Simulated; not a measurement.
Start of a relaxation of (MgSe)4/(ZnTe)5 zinc blende (111) superlattice on ZnTe (MgSe held in this type, which need not be the stable form):

```yaml
crystal:
  lattice:
    - [4.36992, 0.00000, 0.00000]
    - [-2.18496, 3.78446, 0.00000]
    - [0.00000, 0.00000, 31.40555]
  atoms:
    - { symbol: Mg, position: [0.00000, 0.00000, 0.00000] }
    - { symbol: Se, position: [0.00000, 0.00000, 0.08099] }
    - { symbol: Mg, position: [0.33333, 0.66667, 0.10799] }
    - { symbol: Se, position: [0.33333, 0.66667, 0.18898] }
    - { symbol: Mg, position: [0.66667, 0.33333, 0.21597] }
    - { symbol: Se, position: [0.66667, 0.33333, 0.29696] }
    - { symbol: Mg, position: [0.00000, 0.00000, 0.32396] }
    - { symbol: Se, position: [0.00000, 0.00000, 0.40495] }
    - { symbol: Zn, position: [0.33333, 0.66667, 0.43265] }
    - { symbol: Te, position: [0.33333, 0.66667, 0.51786] }
    - { symbol: Zn, position: [0.66667, 0.33333, 0.54626] }
    - { symbol: Te, position: [0.66667, 0.33333, 0.63147] }
    - { symbol: Zn, position: [0.00000, 0.00000, 0.65987] }
    - { symbol: Te, position: [0.00000, 0.00000, 0.74508] }
    - { symbol: Zn, position: [0.33333, 0.66667, 0.77348] }
    - { symbol: Te, position: [0.33333, 0.66667, 0.85869] }
    - { symbol: Zn, position: [0.66667, 0.33333, 0.88709] }
    - { symbol: Te, position: [0.66667, 0.33333, 0.97230] }
```

These are PBE (plane waves to 420 eV, PAW) values and carry that method's errors. Spin–orbit coupling is left out. Its k-point mesh 6×6×1, Fermi–Dirac width 0.01 eV.

Held fixed: cell quantities a, b, angles; free forces relaxed under 0.02 eV/Å.

What does it relax into, and how much energy is released?

The energy falls by 0.167 eV, and the end has space group P3m1, which the start had and the run cannot lower.

```yaml
crystal:
  lattice:
    - [4.36992, 0.00000, 0.00000]
    - [-2.18496, 3.78446, 0.00000]
    - [0.00000, 0.00000, 31.46025]
  atoms:
    - { symbol: Mg, position: [0.00000, 0.00000, 0.00351] }
    - { symbol: Se, position: [0.00000, 0.00000, 0.08597] }
    - { symbol: Mg, position: [0.33333, 0.66667, 0.11108] }
    - { symbol: Se, position: [0.33333, 0.66667, 0.19351] }
    - { symbol: Mg, position: [0.66667, 0.33333, 0.21868] }
    - { symbol: Se, position: [0.66667, 0.33333, 0.30110] }
    - { symbol: Mg, position: [0.00000, 0.00000, 0.32605] }
    - { symbol: Se, position: [0.00000, 0.00000, 0.40872] }
    - { symbol: Zn, position: [0.33333, 0.66667, 0.43072] }
    - { symbol: Te, position: [0.33333, 0.66667, 0.51566] }
    - { symbol: Zn, position: [0.66667, 0.33333, 0.54378] }
    - { symbol: Te, position: [0.66667, 0.33333, 0.62873] }
    - { symbol: Zn, position: [0.00000, 0.00000, 0.65705] }
    - { symbol: Te, position: [0.00000, 0.00000, 0.74202] }
    - { symbol: Zn, position: [0.33333, 0.66667, 0.77038] }
    - { symbol: Te, position: [0.33333, 0.66667, 0.85536] }
    - { symbol: Zn, position: [0.66667, 0.33333, 0.88361] }
    - { symbol: Te, position: [0.66667, 0.33333, 0.96860] }
```
